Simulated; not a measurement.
PbTe: band gap against strain

PbTe (rock salt, Fm-3m, 33.419 Å³/atom at rest, cube axes along x, y and z) under an engineering shear γ in the xy plane. PBEsol in a plane-wave DFT program (PAW, default set), 420 eV, 9×9×9 Γ-centred mesh, Fermi-Dirac smearing 0.05 eV; ions are relaxed within the symmetry of each cell. Gaps are the smallest over the k-mesh and a band path, without spin-orbit coupling; in all rows both band edges lie at or close to the L points of the rock-salt zone, which are equivalent at rest and split into two kinds under this shear.

Here s stands for strain and Eg for gap.

| strain (%) | gap (eV) |
|---|---|
| 0.00 | 0.65 |
| 0.58 | 0.62 |
| 1.14 | 0.59 |
| 1.72 | 0.56 |
| 4.00 | ? |

**Question.** Using a straight line, estimate the missing Eg at s = 4.00 from the other rows, showing the fit.

**Answer.** Means: s 0.86000, Eg 0.605. About the means, the sum of products is -0.085800 and the sum of squares of s is 1.6360; the slope is their ratio. Least squares gives Eg = 0.650 - 0.0524·s. Residuals (row less fit): 0.000, 0.000, 0.000, 0.000; standard error 0.000 (degrees of freedom: 2). Over these rows the gap moves by -5.2 ± 0.2 eV per unit strain. At the withheld row, Eg = 0.650 - 0.0524 × 4.00 = 0.440 eV. The calculation gives 0.43 eV, 0.010 eV below the prediction (4.5 % of the range of Eg in the table). The row lies outside the fitted rows, so this is an extrapolation. The fitted rows scatter only by rounding.

Spin-orbit coupling is left out, which can shift this property for TePb. Rows are the converged runs of the series near zero and its far end; series whose fitted rows scatter by over a few per cent of the range, as at a crossing or softening among them, aren't shown in this form. Most that stay on the fit to the last digits aren't either.
